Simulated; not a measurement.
Start from VSe2 in the CdI2 type structure (space group P-3m1, No. 164; ferromagnetic; layered, stacked along the Cartesian z axis; relaxed with 0.1 eV smearing).

```xyz
3
Lattice="3.4114 0.0000 0.0000 -1.7057 2.9544 0.0000 0.0000 0.0000 6.1071" Properties=species:S:1:pos:R:3 pbc="T T T"
V      0.0000     0.0000     0.0000
Se     1.7057     0.9848     4.5765
Se     0.0000     1.9696     1.5307
```

Cartesian axes are those of the cell as printed.

Level of theory: DFT with r2SCAN+rVV10, PAW potentials and a 500 eV plane-wave cutoff, scalar-relativistic without spin-orbit coupling.

The change: the cell is compressed by 4.29 % along z with no lateral relaxation; the atoms relax in the strained cell.

**Question.** How does the stress change, and which secant stiffness values (nonlinear terms included at this strain) does this give?

**Answer.** Stress of the strained cell less that of the base (GPa, compression positive):
```
    1.2     0.0     0.0
    0.0     1.2     0.0
    0.0     0.0     2.1
```

−Δσ_ii/ε with ε = -0.0429 gives C33 ≈ 48 GPa, C13 ≈ 27 GPa and C23 ≈ 27 GPa.

As a check, the harmonic strain energy −½ V₀ Δσ:ε is 5.7 meV/atom; the computed energy rise is 5.1 meV/atom.

The magnetic state is the one reached from the starting moments; the real material's order can differ, and small cells can't hold many antiferromagnetic ones. No phonon test of stability was made.
